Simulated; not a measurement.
## A computed series for TiO2: response to strain

Consider TiO2 in the anatase structure (space group I4_1/amd, No. 141).

```
TiO2
1.0
   -1.88489     1.88489     4.77584
    1.88489    -1.88489     4.77584
    1.88489     1.88489    -4.77584
Ti O
2 4
Direct
  0.75000   0.25000   0.50000
  0.00000   0.00000   0.00000
  0.54247   0.04247   0.50000
  0.79247   0.79247   0.00000
  0.20753   0.20753   0.00000
  0.95753   0.45753   0.50000
```

Cartesian axes are those of the cell as printed.

Strains are applied to the cell and any free atomic positions relax.

Method: DFT with PBEsol, PAW potentials and a 420 eV plane-wave cutoff, no SOC.

Candidates:
(a) uniaxial strain ε_zz = −1.20 %
(b) uniaxial strain ε_zz = −2.40 %
(c) uniaxial strain ε_zz = −0.60 %
(d) uniaxial strain ε_zz = −1.80 %
(e) uniaxial strain ε_zz = −3.00 %

Notes on the quantities. energy relative to the base: free energy F.

Order them by energy relative to the base, highest first.

(e) uniaxial strain ε_zz = −3.00 % (+6.3 meV/atom), (b) uniaxial strain ε_zz = −2.40 % (+4.0 meV/atom), (d) uniaxial strain ε_zz = −1.80 % (+2.3 meV/atom), (a) uniaxial strain ε_zz = −1.20 % (+1.0 meV/atom), (c) uniaxial strain ε_zz = −0.60 % (+0.2 meV/atom)

Whether these cells are dynamically stable was not tested. All final runs are without spin polarisation.
